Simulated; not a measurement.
Input and output of a self-consistent single point for GaSe (P6_3/mmc, 8 atoms in the cell) (unnamed code).

Computed with PBE, PAW files (plane waves; the unnamed code).

```xyz
8
Lattice="3.7929 0.0000 0.0000 -1.8965 3.2848 0.0000 0.0000 0.0000 16.6148" Properties=species:S:1:pos:R:3 pbc="T T T"
Ga     0.0000     2.1899     2.9265
Ga     1.8965     1.0949    13.6883
Ga     1.8965     1.0949    11.2340
Ga     0.0000     2.1899     5.3809
Se     0.0000     2.1899    10.0708
Se     1.8965     1.0949     6.5441
Se     1.8965     1.0949     1.7633
Se     0.0000     2.1899    14.8515
```

Reference input (self-consistent single point, DFT, PBE, plane waves, PAW files): basis.ecutwfc = 420 eV; kpoints.mp_grid.grid = 5 5 1; hamiltonian.xc = pbe; hamiltonian.pseudopotentials = {kind: paw} (the program's default PAW files); scf.occupations.method = fixed. This run's input differs from it in these lines:

Unnamed-code input:
```diff
@@ -17,3 +17,3 @@
 kpoints:
-  mp_grid: { grid: [5, 5, 1] }
+  mp_grid: { grid: [6, 6, 2] }
 hamiltonian:
```

Output (repeated stretches shortened):

```
SCF iter   1: F=—  HF=-37018.908332 eV  |F-HF|=—  |Δ(HF+E_count)|=         —  Δρ=6.41e-2  dr2=2.95e1  ethr=3.10e-3  ⟨swp⟩=4.7  Hψ=3019  notcnv=0  defer=133
all-band conjugate gradients solve this SCF's bands
preconditioner: auto → Resta (q_TF=auto, 2.477 Å⁻¹)
SCF iter   2: F=—  HF=-37013.630020 eV  |F-HF|=—  |Δ(HF+E_count)|=    5.28e0  Δρ=2.43e-2  dr2=9.20e-1  ethr=3.10e-3  ⟨swp⟩=3.9  Hψ=1815  notcnv=0  defer=126
   [... lines left out ...]
SCF iter   7: F=—  HF=-37013.152528 eV  |F-HF|=—  |Δ(HF+E_count)|=   2.28e-4  Δρ=1.55e-4  dr2=1.05e-4  ethr=6.10e-7  ⟨swp⟩=2.0  Hψ=1712  notcnv=0  defer=140
SCF iter   8: F=—  HF=-37013.152690 eV  |F-HF|=—  |Δ(HF+E_count)|=   1.63e-4  Δρ=5.31e-5  dr2=1.32e-5  ethr=9.04e-8  ⟨swp⟩=2.6  Hψ=1524  notcnv=0  defer=120
SCF iter   9: F=—  HF=-37013.152688 eV  |F-HF|=—  |Δ(HF+E_count)|=   2.12e-6  Δρ=1.34e-5  dr2=7.24e-7  ethr=1.14e-8  ⟨swp⟩=2.0  Hψ=1172  notcnv=0  defer=108
SCF iter  10: F=-37013.152689 eV  HF=-37013.152689 eV  |F-HF|=5.70e-8  |Δ(HF+E_count)|=   7.10e-7  Δρ=2.44e-6  dr2=1.52e-8  ethr=8.62e-11  ⟨swp⟩=11.7  Hψ=5105  notcnv=0
SCF 1 converged in 10 iterations: F = -37013.152689 eV  dr2 = 1.52e-8
Free energy (F): -37013.152689 eV
Internal energy: -37013.152689 eV  (E = F + TS)
E sigma→0 (E₀):  -37013.152689 eV
Fermi energy:    6.345923 eV
--- Forces (eV/Å), atoms counted from 1 ---
  atom   1  Ga     0.00000000    -0.00000000     0.05706107
  atom   2  Ga    -0.00000000     0.00000000    -0.05706107
  atom   3  Ga    -0.00000000     0.00000000     0.05706107
  atom   4  Ga     0.00000000    -0.00000000    -0.05706107
  atom   5  Se     0.00000000     0.00000000    -0.09892152
  atom   6  Se     0.00000000    -0.00000000     0.09892152
  atom   7  Se     0.00000000    -0.00000000    -0.09892152
  atom   8  Se     0.00000000     0.00000000     0.09892152
--- Stress (GPa, compression-positive) ---
        1.200655      -0.000000       0.000000
        0.000000       1.200655       0.000000
        0.000000       0.000000       1.240722
  P = ⅓ Tr σ = 1.2140 GPa (12.140 kbar)
  The stress holds the Pulay correction. Without it, at fixed plane waves, as pw.x and ABINIT print it: P = 1.1888 GPa
```

The run converged in 10 iterations. Against the reference run the free energy drops by 7.5 meV/atom, the pressure hardly changes (1.29 to 1.21 GPa), the largest force goes from 0.087 to 0.099 eV/Å and the gap on the mesh moves little (0.981 to 0.983 eV).

The starting cell comes from a database of computed structures (which also holds hypothetical and non-ambient phases and stackings), without a prior relaxation at this level. Its lattice was rescaled by a random factor within 2.5 % of one. The unnamed code's pressure includes its estimate of the finite-basis (Pulay) stress.
